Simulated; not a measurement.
Take K2Te in the anti-fluorite structure (space group Fm-3m, No. 225; a = 8.091 Å) as the base. Axes: x, y, z lie along the cube axes.

Perturbation: compressive biaxial strain of 1.00 % in the plane normal to [001], as in epitaxy on a mismatched substrate; the out-of-plane cell vector and the atoms relax.

Computed with an electronic-structure code, PBEsol, PAW, cutoff 420 eV, no SOC.

Give the band edges at the high-symmetry points of the new zone, measured from its valence-band maximum.


```csv
point,valence edge (eV),conduction edge (eV)
Γ,-0.08,2.17
X,-0.04,3.06
P,-0.07,3.34
N,0.00,4.04
M,-0.01,3.04
S,0.00,3.37
S₀,0.00,3.37
R,-0.06,3.37
G,-0.06,3.37
```

The gap is 2.17 eV, indirect, N → Γ.

Spin-orbit coupling, missing from the scalar runs, can matter with Te. No phonon test of stability was made. Labels are those of the standard path for the cell's own space group.
